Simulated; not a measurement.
Cell and atoms of molten Si20P2O45: The frame is taken from the liquid, at a set temperature of 3000 K (mean kinetic temperature of the stretch 3110 K), run with the CHGNet potential and a short-range wall. O atoms were pushed apart under 1.9 Å during the dynamics, to hinder bonds among them. The volume is set by the preparation, not predicted. It is a model cell: composition and starting density were chosen by hand, and all elements were melted together. The stretch lasted under a few ps.

```
CELL_PARAMETERS angstrom
      9.77875     0.00000     0.00000
      0.00000     9.77875     0.00000
      0.00000     0.00000     9.77875
ATOMIC_POSITIONS crystal
  Si 0.12535 0.74273 0.56150
  Si 0.88057 0.61659 0.26383
  Si 0.55474 0.81855 0.92505
  Si 0.78793 0.16922 0.45207
  Si 0.68473 0.08993 0.89286
  Si 0.80408 0.30923 0.77471
  Si 0.48206 0.10111 0.30036
  Si 0.53118 0.79809 0.42602
  Si 0.41520 0.18524 0.78018
  Si 0.54795 0.27736 0.04839
  Si 0.58937 0.61310 0.16039
  Si 0.23554 0.05652 0.51993
  Si 0.08391 0.23416 0.33629
  Si 0.36460 0.70986 0.69992
  Si 0.54116 0.44379 0.69666
  Si 0.05434 0.66382 0.99554
  Si 0.08045 0.13889 0.06161
  Si 0.27026 0.87888 0.99204
  Si 0.83671 0.84235 0.47860
  Si 0.05392 0.40846 0.93708
  P  0.04340 0.50210 0.47164
  P  0.88196 0.88701 0.92810
  O  0.14447 0.26614 0.97431
  O  0.83970 0.15909 0.85732
  O  0.12626 0.40211 0.34439
  O  0.10138 0.64947 0.41161
  O  0.68469 0.79676 0.49292
  O  0.75897 0.60999 0.16811
  O  0.98417 0.52089 0.06297
  O  0.23735 0.09986 0.68366
  O  0.68063 0.18340 0.03495
  O  0.61993 0.49329 0.54579
  O  0.40945 0.55702 0.74894
  O  0.59959 0.69693 0.00953
  O  0.72547 0.92293 0.90334
  O  0.15964 0.19110 0.19295
  O  0.96083 0.75378 0.57019
  O  0.62789 0.16361 0.39031
  O  0.90530 0.76797 0.31760
  O  0.48184 0.27554 0.64091
  O  0.06812 0.47832 0.62215
  O  0.12703 0.16712 0.46755
  O  0.92454 0.24472 0.34195
  O  0.19706 0.67759 0.67778
  O  0.94661 0.95386 0.06253
  O  0.91858 0.92136 0.78282
  O  0.50000 0.66248 0.29459
  O  0.91335 0.50054 0.39363
  O  0.90410 0.39187 0.85276
  O  0.44159 0.86183 0.03174
  O  0.53616 0.45537 0.13573
  O  0.50816 0.92565 0.32249
  O  0.74188 0.23099 0.59845
  O  0.46113 0.16961 0.17253
  O  0.42530 0.72473 0.55096
  O  0.90133 0.73537 0.97369
  O  0.13340 0.54253 0.87409
  O  0.53147 0.06630 0.78443
  O  0.66727 0.41625 0.82407
  O  0.40902 0.24731 0.92525
  O  0.21405 0.01990 0.05066
  O  0.15710 0.88367 0.49649
  O  0.82794 0.00224 0.46490
  O  0.26099 0.85506 0.83078
  O  0.17578 0.74394 0.07100
  O  0.35618 0.10994 0.40546
  O  0.49887 0.82245 0.76374
```

Method: PBE, scalar-relativistic without spin-orbit coupling (plane waves to 420 eV, PAW). Sampling: the zone centre alone; Fermi-Dirac width 0.1 eV; no spin polarisation.

What static pressure (without the ions' kinetic part) does the frame have on this sampling and cutoff?

-1.08 GPa

Which atoms bear the largest forces, and how large is the r.m.s. force component?

Si7 (13.41 eV/Å along [0.30, -0.40, 0.87]), O54 (11.17 eV/Å along [0.01, 0.52, -0.85]), O62 (7.89 eV/Å along [0.48, 0.87, -0.10]), O49 (7.78 eV/Å along [0.84, 0.42, 0.35]), Si6 (7.62 eV/Å along [-0.69, -0.43, -0.58]), Si9 (7.60 eV/Å along [-0.17, -0.13, -0.98]), P21 (7.59 eV/Å along [0.98, -0.01, -0.21]), O48 (7.33 eV/Å along [-0.88, 0.17, -0.44]). The r.m.s. component is 2.85 eV/Å.
